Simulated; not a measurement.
Structure of amorphous Si20O30F20 (periodic cell):

```yaml
crystal:
  lattice:
    - [11.32807, -0.89578, -0.78339]
    - [-0.89578, 10.53422, 0.65512]
    - [-0.78339, 0.65512, 10.22354]
  atoms:
    - { symbol: Si, position: [0.25774, 0.30033, 0.61977] }
    - { symbol: Si, position: [0.75952, 0.64544, 0.54878] }
    - { symbol: Si, position: [0.60864, 0.88870, 0.97069] }
    - { symbol: Si, position: [0.36683, 0.99080, 0.24383] }
    - { symbol: Si, position: [0.06040, 0.24731, 0.79748] }
    - { symbol: Si, position: [0.97565, 0.39501, 0.99316] }
    - { symbol: Si, position: [0.30713, 0.72778, 0.60410] }
    - { symbol: Si, position: [0.21776, 0.46275, 0.34417] }
    - { symbol: Si, position: [0.61493, 0.16547, 0.54581] }
    - { symbol: Si, position: [0.38350, 0.70423, 0.91498] }
    - { symbol: Si, position: [0.40451, 0.70425, 0.36072] }
    - { symbol: Si, position: [0.50722, 0.25288, 0.77241] }
    - { symbol: Si, position: [0.94840, 0.38061, 0.37087] }
    - { symbol: Si, position: [0.74905, 0.38506, 0.11774] }
    - { symbol: Si, position: [0.56437, 0.12912, 0.06317] }
    - { symbol: Si, position: [0.61639, 0.61712, 0.99711] }
    - { symbol: Si, position: [0.11888, 0.68139, 0.98120] }
    - { symbol: Si, position: [0.10503, 0.88016, 0.18345] }
    - { symbol: Si, position: [0.96724, 0.77946, 0.71060] }
    - { symbol: Si, position: [0.13080, 0.80641, 0.49913] }
    - { symbol: O, position: [0.46898, 0.59557, 0.98097] }
    - { symbol: O, position: [0.34707, 0.68737, 0.75852] }
    - { symbol: O, position: [0.53965, 0.16769, 0.66611] }
    - { symbol: O, position: [0.45969, 0.08404, 0.15713] }
    - { symbol: O, position: [0.05851, 0.53253, 0.01168] }
    - { symbol: O, position: [0.41007, 0.70229, 0.52049] }
    - { symbol: O, position: [0.26776, 0.87404, 0.56121] }
    - { symbol: O, position: [0.23139, 0.97364, 0.16465] }
    - { symbol: O, position: [0.08977, 0.76058, 0.09492] }
    - { symbol: O, position: [0.38321, 0.30885, 0.71804] }
    - { symbol: O, position: [0.26364, 0.68866, 0.98659] }
    - { symbol: O, position: [0.65928, 0.24864, 0.11777] }
    - { symbol: O, position: [0.86627, 0.65659, 0.67219] }
    - { symbol: O, position: [0.46320, 0.84635, 0.93299] }
    - { symbol: O, position: [0.63525, 0.00702, 0.06128] }
    - { symbol: O, position: [0.99172, 0.34565, 0.85490] }
    - { symbol: O, position: [0.07300, 0.46015, 0.32535] }
    - { symbol: O, position: [0.49878, 0.16828, 0.91438] }
    - { symbol: O, position: [0.02765, 0.83921, 0.57706] }
    - { symbol: O, position: [0.06533, 0.73759, 0.83273] }
    - { symbol: O, position: [0.40636, 0.84837, 0.28479] }
    - { symbol: O, position: [0.16843, 0.65886, 0.54720] }
    - { symbol: O, position: [0.66552, 0.76128, 0.04371] }
    - { symbol: O, position: [0.83538, 0.40154, 0.00087] }
    - { symbol: O, position: [0.26990, 0.40788, 0.49324] }
    - { symbol: O, position: [0.67065, 0.50360, 0.09598] }
    - { symbol: O, position: [0.15245, 0.32649, 0.69904] }
    - { symbol: O, position: [0.83389, 0.39237, 0.25959] }
    - { symbol: O, position: [0.09694, 0.83279, 0.34008] }
    - { symbol: O, position: [0.28444, 0.60866, 0.30627] }
    - { symbol: F, position: [0.61084, 0.37149, 0.79382] }
    - { symbol: F, position: [0.65715, 0.62007, 0.85464] }
    - { symbol: F, position: [0.96387, 0.23387, 0.41085] }
    - { symbol: F, position: [0.60068, 0.02379, 0.50709] }
    - { symbol: F, position: [0.01828, 0.29220, 0.11101] }
    - { symbol: F, position: [0.22430, 0.16057, 0.57181] }
    - { symbol: F, position: [0.36549, 0.05972, 0.37150] }
    - { symbol: F, position: [0.99755, 0.95878, 0.13070] }
    - { symbol: F, position: [0.92411, 0.43575, 0.49902] }
    - { symbol: F, position: [0.68146, 0.50780, 0.55939] }
    - { symbol: F, position: [0.25001, 0.37538, 0.24417] }
    - { symbol: F, position: [0.67749, 0.75220, 0.54812] }
    - { symbol: F, position: [0.75274, 0.21364, 0.58610] }
    - { symbol: F, position: [0.66554, 0.93710, 0.83730] }
    - { symbol: F, position: [0.81253, 0.66871, 0.41189] }
    - { symbol: F, position: [0.90293, 0.88574, 0.75355] }
    - { symbol: F, position: [0.96583, 0.14779, 0.72057] }
    - { symbol: F, position: [0.51875, 0.65124, 0.32986] }
    - { symbol: F, position: [0.57065, 0.25683, 0.41973] }
    - { symbol: F, position: [0.13392, 0.16797, 0.91487] }
```

Methods: PBE, scalar-relativistic without spin-orbit coupling; r2SCAN, scalar-relativistic without spin-orbit coupling; HSE06, scalar-relativistic without spin-orbit coupling. Neutral PBE cell, which sets geometry, pressure and energy: sampling: a 2×2×2 Γ-centred mesh; Fermi-Dirac width 0.02 eV; no spin polarisation. Exact exchange is cut at the faces of this 10 Å cell, which leaves hybrid gaps a finite-size error.

The cell was made by melting and quenching with the CHGNet potential and then relaxed with DFT. O and F atoms were pushed apart under 1.9 Å during the dynamics, to hinder bonds among them. The hot cell started wider than the set density and was brought back towards it in steps. It is the lowest in DFT energy of 2 quenches. It is a model cell: composition and starting density were chosen by hand, and all elements were melted together. No dispersion term was used. Its density started from a set value of 2.10 and ended at 1.96 g/cm³. The simulated quench (nominally 280 K/ps over its main leg) is rapid and tends to freeze in more defects than a deposited or slowly cooled glass has. One small periodic cell is one sample of the glass; other quenches scatter about these values. Volume and shape were free in the relaxation.

Q: Give the pressure, the energy against reference phases and the spacing of the highest filled and lowest empty levels.

A: 
| Quantity | Value |
|---|---|
| Pressure on a 2×2×2 Γ-centred mesh | 0.02 GPa |
| Largest force and stress component on that mesh (the relaxation ran on the zone centre alone) | 0.03 eV/Å and 0.1 GPa |
| Energy relative to alpha cristobalite + SiF4 (I-43m) (lowest mix at this level among the phases computed, not always the ambient ones) | 0.036 eV/atom |
| Level gap on a 2×2×2 Γ-centred mesh (PBE) | 5.61 eV |
| Level gap at the zone centre (PBE) | 5.61 eV |
| Level gap at the zone centre (r2SCAN) | 6.37 eV |
| Level gap at the zone centre (HSE06) | 7.45 eV |
| Distance between the nearest levels spread over more than a fifth of the atoms or a third of the atoms of their main element (six at least) (PBE, zone centre) | 5.95 eV |

Q: At PBE and the zone centre, how localised are the states just below and above the Fermi level (participation number: the atoms over which a state spreads)?

A: The highest filled state is spread over 4.1 atoms' worth, largest on O27, with weights by element (charge in smoothed Voronoi cells) O 0.95, Si 0.03, F 0.02. The lowest empty state is spread over 66.1 atoms' worth, largest on O22, with weights by element (charge in smoothed Voronoi cells) O 0.50, F 0.28, Si 0.22.

At PBE the levels at the filled edge of the gap are localised (band-tail or defect states), and the nearest spread-out levels lie 6.0 eV apart at the zone centre.

Cut-offs for bonds: Si-Si 2.60 Å, Si-O 1.90 Å, Si-F 1.84 Å, O-O 1.58 Å, O-F 1.48 Å, F-F 1.37 Å. Two cations that share two anions don't count as bonded, nor two that share one unless they lie closer than Si-Si 2.38 Å.
